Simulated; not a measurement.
Starting structure for a constructed model of the (111)A surface of 3C silicon carbide, Si-terminated, (√3x√3)R30° Pb adatom at H3 (bottom of the slab: 3 H on 3 bottom sites).

```yaml
crystal:
  lattice:
    - [4.64569, 2.68219, 0.00000]
    - [-4.64569, 2.68219, 0.00000]
    - [0.00000, 0.00000, 27.50000]
  atoms:
    - { symbol: C, position: [0.00000, 0.00000, 0.33507] }
    - { symbol: C, position: [0.33333, 0.66667, 0.33507] }
    - { symbol: C, position: [0.66667, 0.33333, 0.33507] }
    - { symbol: Si, position: [0.00000, 0.33333, 0.35805] }
    - { symbol: Si, position: [0.33333, 0.00000, 0.35805] }
    - { symbol: Si, position: [0.66667, 0.66667, 0.35805] }
    - { symbol: C, position: [0.00000, 0.33333, 0.42702] }
    - { symbol: C, position: [0.33333, 0.00000, 0.42702] }
    - { symbol: C, position: [0.66667, 0.66667, 0.42702] }
    - { symbol: Si, position: [0.00000, 0.66667, 0.45001] }
    - { symbol: Si, position: [0.33333, 0.33333, 0.45001] }
    - { symbol: Si, position: [0.66667, 0.00000, 0.45001] }
    - { symbol: C, position: [0.00000, 0.66667, 0.51898] }
    - { symbol: C, position: [0.33333, 0.33333, 0.51898] }
    - { symbol: C, position: [0.66667, 0.00000, 0.51898] }
    - { symbol: Si, position: [0.00000, 0.00000, 0.54197] }
    - { symbol: Si, position: [0.33333, 0.66667, 0.54197] }
    - { symbol: Si, position: [0.66667, 0.33333, 0.54197] }
    - { symbol: C, position: [0.00000, 0.00000, 0.61093] }
    - { symbol: C, position: [0.33333, 0.66667, 0.61093] }
    - { symbol: C, position: [0.66667, 0.33333, 0.61093] }
    - { symbol: Si, position: [0.00000, 0.33333, 0.63392] }
    - { symbol: Si, position: [0.33333, 0.00000, 0.63392] }
    - { symbol: Si, position: [0.66667, 0.66667, 0.63392] }
    - { symbol: H, position: [0.00000, 0.00000, 0.29397] }
    - { symbol: H, position: [0.33333, 0.66667, 0.29397] }
    - { symbol: H, position: [0.66667, 0.33333, 0.29397] }
    - { symbol: Pb, position: [0.00000, 0.66667, 0.70603] }
```

Method: PBE (plane waves to 420 eV, PAW).

Slab: 28 atoms, 11.3 Å thick at the start with caps and adatoms (thin: gaps and levels are the slab's own); k 6x6x1, smearing 0.025 eV, dipole-corrected; 6 atoms held, the rest relaxed; start symmetry kept, larger cells not searched; spin-polarised, no spin-orbit, no U. Held atoms (counted from 1): 1, 2, 3, 4, 5, 6.

### Question
Which atoms move most when this structure relaxes, how far, and what energy is gained?

### Answer
the energy falls by 0.30 eV. In PBE it lies 0.12 eV a 1x1 cell over the lowest computed structure of the same composition ((√3x√3)R30° Pb adatom at T4). Moves over a fifth of the largest (Å, atoms counted from 1):

| atom | Δx | Δy | Δz |
|---|---|---|---|
| Pb28 | 0.00 | 0.00 | 0.24 |

Path of the relaxation:

```tsv
step	E − E_final (eV)
1	0.302
2	0.016
3	0.000
4	0.000
```
